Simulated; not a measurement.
**Response to strain in SnTe**

Consider SnTe in the rock salt structure (space group Fm-3m, No. 225; a = 6.3697 Å). Axes: x, y, z lie along the cube axes.

Strains are applied to the cell and any free atomic positions relax; under biaxial strain the out-of-plane vector relaxes too.

Levels (PAW): r2SCAN (500 eV, scalar-relativistic without spin-orbit coupling); HSE06 (420 eV, spin-orbit coupling left out).

Band gaps by level, all at the geometries relaxed with r2SCAN:

| case | r2SCAN | HSE06 |
|---|---|---|
| base | 0.13 eV | 0.24 eV |
| biaxial strain +3.11 %, plane normal [001], relaxed out of plane | 0.24 eV | 0.38 eV |
| biaxial strain +0.19 %, plane normal [110], relaxed out of plane | 0.12 eV | 0.23 eV |
| tensor shear ε_xz = +0.39 % | 0.08 eV | 0.19 eV |

A biaxial case was relaxed in a doubled cell and then solved in the primitive one. Single points use the geometry relaxed with r2SCAN. The hybrid gap comes from the SCF mesh plus the semilocal run's edge points and a few special points and is an upper bound. Spin-orbit coupling, left out at both levels, can shift the band edges at L by as much as these gaps. Real SnTe has an inverted gap there, so both the size of the gap and the sign of its change with strain can differ from the table. Stability against distortions was not tested. The zero or small gap of SnTe can change with the level of theory.
